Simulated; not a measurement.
Cell of TiS2 on TaS2 (TaS2 trigonal-prismatic (1H); TiS2 octahedral (1T); facing atoms over hollows or bridges; layers strained to one cell), with its geometry taken from a PBE+D3(BJ) run:

```yaml
crystal:
  lattice:
    - [3.31285, 0.00000, 0.00000]
    - [-1.65642, 2.86901, 0.00000]
    - [0.00000, 0.00000, 27.10000]
  atoms:
    - { symbol: S, position: [0.66667, 0.33333, 0.33591] }
    - { symbol: Ta, position: [0.33333, 0.66667, 0.39387] }
    - { symbol: S, position: [0.66667, 0.33333, 0.45140] }
    - { symbol: S, position: [0.00000, 0.00000, 0.55787] }
    - { symbol: Ti, position: [0.66667, 0.33333, 0.61141] }
    - { symbol: S, position: [0.33333, 0.66667, 0.66504] }
```

Computed with r2SCAN (plane waves to 500 eV, PAW). Scalar-relativistic, without spin–orbit coupling; the runs are not spin-polarised. Its k-point mesh 15×15×1, Fermi–Dirac width 0.05 eV. A dipole correction is on.

Question: Give the plane-averaged electrostatic potential energy of an electron along the normal (the smooth PAW potential), about its mean over the cell, from 5 Å under the lowest atom to 5 Å over the highest.

Answer: (z (Å), V (eV)): (4.200, 4.60); (4.336, 4.60); (4.472, 4.60); (4.607, 4.60); (4.878, 4.60); (5.014, 4.60); (5.149, 4.60); (5.285, 4.60); (5.420, 4.60); (5.556, 4.60); (5.827, 4.60); (5.962, 4.60); (6.098, 4.60); (6.233, 4.60); (6.369, 4.59); (6.504, 4.59); (6.775, 4.58); (6.911, 4.56); (7.046, 4.54); (7.182, 4.51); (7.317, 4.45); (7.453, 4.37); (7.724, 4.03); (7.859, 3.71); (7.995, 3.21); (8.130, 2.44); (8.266, 1.21); (8.401, -0.69); (8.537, -3.00); (8.808, -6.62); (8.943, -7.53); (9.079, -8.06); (9.214, -8.35); (9.350, -8.43); (9.485, -8.23); (9.756, -7.47); (9.892, -7.86); (10.027, -9.24); (10.163, -11.40); (10.298, -13.84); (10.434, -16.05); (10.705, -17.82); (10.840, -16.97); (10.976, -15.15); (11.111, -12.79); (11.247, -10.45); (11.382, -8.65); (11.653, -7.80); (11.789, -8.21); (11.924, -8.53); (12.060, -8.55); (12.195, -8.34); (12.331, -7.92); (12.466, -7.21); (12.737, -4.16); (12.873, -1.88); (13.008, 0.24); (13.144, 1.73); (13.279, 2.63); (13.415, 3.16); (13.686, 3.50); (13.821, 3.39); (13.957, 3.06); (14.092, 2.48); (14.228, 1.50); (14.363, -0.09); (14.634, -4.51); (14.770, -6.25); (14.905, -7.37); (15.041, -8.03); (15.176, -8.43); (15.312, -8.62); (15.447, -8.55); (15.718, -7.73); (15.854, -7.73); (15.989, -8.37); (16.125, -9.45); (16.260, -10.53); (16.396, -11.33); (16.667, -11.59); (16.802, -11.01); (16.938, -10.05); (17.073, -8.91); (17.209, -7.95); (17.344, -7.59); (17.615, -8.30); (17.751, -8.59); (17.886, -8.54); (18.021, -8.26); (18.157, -7.76); (18.293, -6.94); (18.564, -3.56); (18.699, -1.26); (18.835, 0.73); (18.970, 2.07); (19.106, 2.90); (19.241, 3.43); (19.377, 3.77); (19.648, 4.14); (19.783, 4.23); (19.919, 4.28); (20.054, 4.32); (20.190, 4.34); (20.325, 4.36); (20.596, 4.37); (20.732, 4.38); (20.867, 4.38); (21.003, 4.38); (21.138, 4.38); (21.274, 4.38); (21.545, 4.38); (21.680, 4.38); (21.816, 4.38); (21.951, 4.39); (22.087, 4.38); (22.222, 4.39); (22.493, 4.39); (22.629, 4.38); (22.764, 4.39); (22.900, 4.38)
